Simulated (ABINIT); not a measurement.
## Sensitivity of a calculation on HgBr2 (Cmc2_1, 6 atoms in the cell) to its settings

```
CELL_PARAMETERS angstrom
      2.31400    -3.40100     0.00000
      2.31400     3.40100     0.00000
      0.00000     0.00000    12.47600
ATOMIC_POSITIONS crystal
  Hg 0.83130 0.16870 0.49590
  Hg 0.16870 0.83130 0.99590
  Br 0.09940 0.90060 0.36540
  Br 0.90060 0.09940 0.86540
  Br 0.43630 0.56370 0.12670
  Br 0.56370 0.43630 0.62670
```

Base run A: LDA (PW92), norm-conserving pseudopotentials (PseudoDojo nc-sr-04 LDA standard) (ABINIT 10.0.3), self-consistent single point.

Its settings: pseudos = [Hg.upf, Br.upf]; ecut = 30 Ha; occopt = 7; tsmear = 0.00734986 Ha; ngkpt = 3 3 1; nshiftk = 1; shiftk = 0.5 0.5 0.5; potentials = PseudoDojo nc-sr-04 LDA standard; nband = 43; kptopt = 1; nstep = 100; tolvrs = 1e-12.

The starting cell comes from a database of published, mostly measured structures (it also holds non-ambient and calculated ones), without a prior relaxation at this level. Spin-orbit coupling is off. The shifted mesh does not hold Γ, so a gap read on it misses any band edge there.

ΔF is the free energy per atom less that of run A. 

Runs:
- B: shiftk: 0.5 0.5 0.5 → 0 0 0.5
- C: tolvrs: 1e-12 → default; toldfe: default → 3.7e-10 Ha
- D: nband: 43 → 50
- E: boxcutmin: default → 1.5
- F: diemix: default → 0.8
- G: diemac: default → 50; dielng: default → 0.5 bohr
- H: istwfk: default → *1

| run | ΔF (meV/atom) | pressure (GPa) | largest force (eV/Å) | gap on the mesh (eV) |
|---|---|---|---|---|
| A | 0.00 | -1.60 | 0.111 | 3.285 |
| B | 29.8 | -1.10 | 0.090 | 2.885 |
| C | 0.00 | -1.60 | 0.111 | 3.285 |
| D | 0.00 | -1.60 | 0.111 | 3.285 |
| E | 0.03 | -1.60 | 0.111 | 3.285 |
| F | 0.00 | -1.60 | 0.111 | 3.285 |
| G | 0.00 | -1.60 | 0.111 | 3.285 |
| H | 0.00 | -1.60 | 0.111 | 3.285 |

Run B against A: The free energy goes up by 29.8 meV/atom, the pressure goes from -1.60 to -1.10 GPa, the largest force goes from 0.111 to 0.090 eV/Å and the gap on the mesh goes from 3.285 to 2.885 eV.

Run H against A: The free energy is nearly the same (within 1 meV/atom), the pressure stays at -1.60 GPa, the largest force stays at 0.111 eV/Å and the gap on the mesh stays at 3.285 eV.
